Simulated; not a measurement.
**KNbO3: K on a Nb site (antisite)**

Start from a 20-atom supercell of KNbO3 in the cubic perovskite structure (space group Pm-3m, No. 221; a = 3.9865 Å) at its relaxed geometry.

One thing is altered: a neutral K on a Nb site (antisite), atoms relaxed at fixed cell, starting from a slightly rattled geometry.

Method: PBEsol (PAW, no SOC). Γ-centred 4×4×4 mesh, Fermi–Dirac width 0.01 eV.

The pressure goes from zero to 13.6 GPa and the gap of the supercell drops by 1.39 eV, from 1.53 eV to 0.14 eV. The total moment of the cell comes out as 2.0 μB and the largest displacement of a host atom from its site in the perfect cell comes out as 1.63 Å.

Other magnetic orders, which the real material may have, were not ruled out. In so small a cell the defect repeats every few ångströms: this is an ordered compound, not a dilute defect. Many cubic perovskites are stable only at high temperature; tilts and polar distortions were not tested. The defect cell is spin-polarised and ends with 2.0 μB. This is not the structure that KNbO3 has at room temperature and ambient pressure.
